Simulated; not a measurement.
A run: AlNi with a change (uniaxial strain ε_xx = +0.13 %); PBE, no spin-orbit coupling.

Input:

Input:
```yaml
crystal:
  lattice:
    - [2.8972726293, 0, 0]
    - [0, 2.8935110649, 0]
    - [0, 0, 2.8935110649]
  atoms:
    - { symbol: Al, position: [0, 0, 0] }
    - { symbol: Ni, position: [0.5, 0.5, 0.5] }
basis: { ecutwfc: 420, ecutrho_ratio: 4, xc_grid: 2, fft_grid_basis: typed }
kpoints: { mp_grid: { grid: [20, 20, 20] } }
hamiltonian:
  xc: pbe
  dispersion: none
  pseudopotentials: { kind: paw }
scf: { occupations: { method: fermi_dirac, width: 0.1 }, convergence: { dr2_threshold: 0.0000000002 } }
relax: { f_tol: 0.005, max_steps: 50 }
output: { forces: true, stress: true }
checkpoint: { write: state.ck, write_every: 1000 }
```

Output (explanatory and most iteration lines left out):

```
Relaxation: its limit of steps is 50 (relax.max_steps)
Pseudopotential: Al, paw, valence charge 3
Pseudopotential: Ni, paw, valence charge 18
Crystal: 2 atoms, lattice volume = 24.257 Å³
Basis set: ecut = 420 eV, 461 PW (Γ), exchange–correlation on 40×40×40 points (8 copies of the dense FFT grid, shifted against one another)
Bands: 15, of which v1, the nominal top of the filled ones, is band 11 counted from 1 (10 counted from 0)
Symmetry: 16 space group operations
Space group: P4/mmm (ITA 123), of the structure as read, at distance tolerance 2.9e-5 Å
k-points: 726 of 8000
Functional: x = pbe(κ = 0.804, μ = 0.2195149727645171), c = pbe(β = 0.06672455060314922)
SCF iter   1: F=—  HF=-6378.544252 eV  |F-HF|=—  |Δ(HF+E_count)|=         —  Δρ=2.13e-3  dr2=7.00e-4  ethr=1.77e-3  ⟨swp⟩=4.8  Hψ=49542  notcnv=0
SCF iter   2: F=—  HF=-6378.544280 eV  |F-HF|=—  |Δ(HF+E_count)|=   2.78e-5  Δρ=1.26e-3  dr2=2.92e-4  ethr=3.33e-6  ⟨swp⟩=2.3  Hψ=22642  notcnv=0
SCF 1 converged in 6 iterations: F = -6378.544339 eV  dr2 = 3.32e-11
relax step   1: F+E_penalty+E_count = -6378.54433908 eV  Δ(F+E_penalty+E_count) = +0.000e0 eV  max|allowed force component| = 6.262e-30 eV/Å  Δτ_max = 0.0000 Å  (6 SCF iters, accepted)
SCF converged after 6 iterations
Free energy (F): -6378.544339 eV
Internal energy: -6378.515601 eV  (E = F + TS)
E sigma→0 (E₀):  -6378.529970 eV
Entropy (-TS):   -0.028738 eV (-14.369 meV/atom)
Fermi energy:    13.748049 eV
--- Forces (eV/Å), atoms counted from 1 ---
  atom   1  Al    -0.00000000     0.00000000     0.00000000
  atom   2  Ni     0.00000000     0.00000000     0.00000000
--- Stress (GPa, compression-positive) ---
       -0.264905      -0.000000       0.000000
       -0.000000      -0.176140       0.000000
        0.000000       0.000000      -0.176140
  P = ⅓ Tr σ = -0.2057 GPa (-2.057 kbar)
--- Relaxed structure (1 steps of the walk, 1 accepted, 0 SCFs on fresh bases) ---
  atoms:
    - { symbol: Al, position: [0.0, 0.0, 0.0] }
    - { symbol: Ni, position: [0.5, 0.5, 0.5] }
```

Relaxations can't break the symmetry they start with, and stability was not tested. No spin polarisation for AlNi.
